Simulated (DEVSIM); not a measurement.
Structure: Au/Ta2O5/n-In0.53Ga0.47As capacitor, at 300 K.

```csv
layer (left to right),material,thickness (nm),Nd (cm⁻³)
1,Ta2O5,28.0,-
2,In0.53Ga0.47As,7100,6.4e15
```

Metal gate on the left, work function 5.1 eV. Fixed charge at the semiconductor interface 1.5e10 cm⁻² (in units of +e); interface traps 2e12 cm⁻² eV⁻¹, uniform in energy, neutral level at 0.3 of the gap above the valence band.

The device is made up for the run: typed textbook-type constants, with dimensions and the other settings drawn at random. Values at 300 K.

```csv
parameter,Ta2O5,In0.53Ga0.47As
gap (eV),4.4,0.74
affinity (eV),3.3,4.51
permittivity,24,13.9
Nc (cm⁻³),-,2.1e17
Nv (cm⁻³),-,7.7e18
```

Model (solved in DEVSIM): 1D Poisson equation in equilibrium, Boltzmann statistics, complete ionisation; no quantum confinement or tunnelling. Metal contacts follow the ideal Schottky-Mott rule: no Fermi-level pinning, no interface dipoles.

Question: Tabulate band edges, carrier densities and field at 0.1 V on the gate.

Answer: Energies count from the Fermi level of the right contact; mesh points crowd at the junctions.

```json
[
 {"x (μm)": "0.000", "Ec (eV)": "1.700", "Ev (eV)": "-2.700", "n (cm⁻³)": "< 1e2", "p (cm⁻³)": "< 1e2", "field (V/cm)": "-7700"},
 {"x (μm)": "0.001757", "Ec (eV)": "1.699", "Ev (eV)": "-2.701", "n (cm⁻³)": "< 1e2", "p (cm⁻³)": "< 1e2", "field (V/cm)": "-7700"},
 {"x (μm)": "0.005727", "Ec (eV)": "1.696", "Ev (eV)": "-2.704", "n (cm⁻³)": "< 1e2", "p (cm⁻³)": "< 1e2", "field (V/cm)": "-7700"},
 {"x (μm)": "0.01492", "Ec (eV)": "1.688", "Ev (eV)": "-2.712", "n (cm⁻³)": "< 1e2", "p (cm⁻³)": "< 1e2", "field (V/cm)": "-7700"},
 {"x (μm)": "0.02472", "Ec (eV)": "1.681", "Ev (eV)": "-2.719", "n (cm⁻³)": "< 1e2", "p (cm⁻³)": "< 1e2", "field (V/cm)": "-7700"},
 {"x (μm)": "0.02730", "Ec (eV)": "1.679", "Ev (eV)": "-2.721", "n (cm⁻³)": "< 1e2", "p (cm⁻³)": "< 1e2", "field (V/cm)": "-7700"},
 {"x (μm)": "0.02864", "Ec (eV)": "0.467", "Ev (eV)": "-0.273", "n (cm⁻³)": "3.0e9", "p (cm⁻³)": "2.0e14", "field (V/cm)": "-24000"},
 {"x (μm)": "0.03316", "Ec (eV)": "0.456", "Ev (eV)": "-0.284", "n (cm⁻³)": "4.6e9", "p (cm⁻³)": "1.3e14", "field (V/cm)": "-24000"},
 {"x (μm)": "0.04316", "Ec (eV)": "0.433", "Ev (eV)": "-0.307", "n (cm⁻³)": "1.1e10", "p (cm⁻³)": "5.3e13", "field (V/cm)": "-23000"},
 {"x (μm)": "0.06758", "Ec (eV)": "0.379", "Ev (eV)": "-0.361", "n (cm⁻³)": "9.0e10", "p (cm⁻³)": "6.6e12", "field (V/cm)": "-21000"},
 {"x (μm)": "0.1321", "Ec (eV)": "0.261", "Ev (eV)": "-0.479", "n (cm⁻³)": "8.5e12", "p (cm⁻³)": "7.0e10", "field (V/cm)": "-16000"},
 {"x (μm)": "0.3956", "Ec (eV)": "0.094", "Ev (eV)": "-0.646", "n (cm⁻³)": "5.4e15", "p (cm⁻³)": "1.1e8", "field (V/cm)": "-740"},
 {"x (μm)": "0.9476", "Ec (eV)": "0.090", "Ev (eV)": "-0.650", "n (cm⁻³)": "6.4e15", "p (cm⁻³)": "9.4e7", "field (V/cm)": "≈ 0"},
 {"x (μm)": "2.405", "Ec (eV)": "0.090", "Ev (eV)": "-0.650", "n (cm⁻³)": "6.4e15", "p (cm⁻³)": "9.4e7", "field (V/cm)": "≈ 0"},
 {"x (μm)": "5.607", "Ec (eV)": "0.090", "Ev (eV)": "-0.650", "n (cm⁻³)": "6.4e15", "p (cm⁻³)": "9.4e7", "field (V/cm)": "≈ 0"},
 {"x (μm)": "6.540", "Ec (eV)": "0.090", "Ev (eV)": "-0.650", "n (cm⁻³)": "6.4e15", "p (cm⁻³)": "9.4e7", "field (V/cm)": "≈ 0"},
 {"x (μm)": "6.893", "Ec (eV)": "0.090", "Ev (eV)": "-0.650", "n (cm⁻³)": "6.4e15", "p (cm⁻³)": "9.4e7", "field (V/cm)": "≈ 0"},
 {"x (μm)": "7.038", "Ec (eV)": "0.090", "Ev (eV)": "-0.650", "n (cm⁻³)": "6.4e15", "p (cm⁻³)": "9.4e7", "field (V/cm)": "≈ 0"},
 {"x (μm)": "7.103", "Ec (eV)": "0.090", "Ev (eV)": "-0.650", "n (cm⁻³)": "6.4e15", "p (cm⁻³)": "9.4e7", "field (V/cm)": "≈ 0"},
 {"x (μm)": "7.119", "Ec (eV)": "0.090", "Ev (eV)": "-0.650", "n (cm⁻³)": "6.4e15", "p (cm⁻³)": "9.4e7", "field (V/cm)": "≈ 0"},
 {"x (μm)": "7.125", "Ec (eV)": "0.090", "Ev (eV)": "-0.650", "n (cm⁻³)": "6.4e15", "p (cm⁻³)": "9.4e7", "field (V/cm)": "≈ 0"},
 {"x (μm)": "7.128", "Ec (eV)": "0.090", "Ev (eV)": "-0.650", "n (cm⁻³)": "6.4e15", "p (cm⁻³)": "9.4e7", "field (V/cm)": "≈ 0"}
]
```
